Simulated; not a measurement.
(Ga,Al)2O3: Al5Ga3O12

A 40-atom cell of (Ga,Al)2O3 started in the beta-gallia structure, site fractions Ga 0.375, Al 0.625, short-range order 0.00 in the first shell of the mixed sites (0 is random, a negative value favours unlike neighbours), space group P1 at the end. The short-range order doesn't tell tetrahedral from octahedral sites: here Al holds 7 of the 8 tetrahedral sites and only 3 of the 8 octahedral ones, though it prefers octahedral sites in this structure. The mixing enthalpy and the mean bond lengths belong to this unfavourable arrangement, and Al on the octahedral sites would lie lower in energy.

The mixing enthalpy is taken against the end members in the beta-gallia type (which need not be the stable form of Al2O3), relaxed in the same cell and mesh.

Level of theory: PBE (plane waves to 420 eV, PAW). No spin–orbit coupling; PBE gaps are too small against experiment. Its k-point mesh 4×2×4, Fermi–Dirac width 0.01 eV.

| Quantity | Result |
|---|---|
| volume per atom | 10.18 Å³ |
| Al–O bonds | 1.853 Å on average, from 1.764 to 2.062 (46) |
| Ga–O bonds | 2.000 Å on average, from 1.842 to 2.112 (34) |
| mixing enthalpy per site of the mixed sublattice | 34 meV |
| departure of the mean lattice parameter from Vegard's line | +0.2 % |
| PBE gap over the mesh and listed points off it | 3.34 eV |

```xyz
40
Lattice="0.0002 -6.0013 -0.0010 11.8129 -0.0008 -2.8872 0.0089 0.0009 5.7421" Properties=species:S:1:pos:R:3 pbc="T T T"
Al     0.9958     0.0007     4.2816
Al     0.9922    -2.9996     4.2858
Ga     7.0120    -1.5126     2.8745
Al     7.0328    -4.4865     2.8746
Al    10.7122     0.0001    -1.4752
Al    10.7012    -3.0028    -1.4679
Al     4.8973    -1.5118     0.0181
Al     4.8942    -4.4892     0.0173
Ga     7.7974     0.0079    -0.0870
Al     7.8126    -3.0115    -0.0474
Ga     1.8234    -1.5000     1.3339
Ga     1.8238    -4.5011     1.3269
Ga     4.0540     0.0061     2.9690
Ga     4.0408    -3.0050     2.9658
Al     9.9677    -1.5044     1.4888
Al     9.9653    -4.4956     1.4848
O      1.8407    -0.0034     0.0935
O      1.8465    -2.9969     0.0924
O      7.8832    -1.5574    -1.2504
O      7.8353    -4.4435    -1.2875
O      9.9243     0.0006     2.6714
O      9.9546    -3.0005     2.6639
O      4.0596    -1.5015     4.2014
O      4.0246    -4.4986     4.2167
O      2.0085    -0.0025     2.7786
O      2.0020    -2.9975     2.7792
O      8.0309    -1.5481     1.2928
O      8.0051    -4.4523     1.3413
O      9.8125     0.0115     0.1133
O      9.7764    -3.0157     0.0997
O      3.8841    -1.5022     1.5205
O      3.8701    -4.4988     1.5154
O      5.8352     0.0000     0.0649
O      5.8871    -3.0002     0.0605
O     11.6539    -1.5027    -1.4114
O     11.6599    -4.5005    -1.4171
O      6.0387     0.0549     2.8248
O      6.0024    -3.0558     2.8067
O      0.0377    -1.4984     4.2338
O      0.0412    -4.5012     4.2357
```
